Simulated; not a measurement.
The parent structure is Ca in the fcc (Cu type) structure (space group Fm-3m, No. 225; a = 5.455 Å).

The change: Ti replaces 75.0 % of the Ca, ordered in a cell of 4 atoms (starting symmetry P4/mmm) and fully relaxed.

The other end (x = 1) is Ti in the fcc (Cu type) structure (space group Fm-3m, No. 225; a model cell): 16.68 Å³/atom, gap zero; this end may not be an ambient phase.

Levels (PAW): PBEsol (420 eV, without spin-orbit coupling); r2SCAN (500 eV, no SOC).

The geometry is relaxed with PBEsol.

- PBEsol pressure = 0.0 GPa

Task: How does going to r2SCAN change the pressure?

Result: The pressure goes from zero to 3.1 GPa.

Single points use the geometry relaxed with PBEsol. Their cutoffs differ, which shifts pressures a little. Each cell is one ordered arrangement of few atoms, which overstates ordering effects compared with a random alloy. Stability against distortions was not tested. All final runs are without spin polarisation. CaTi3 has a high density of states at the Fermi level and may be magnetic at this level. This is not the structure that Ti has at room temperature and ambient pressure.
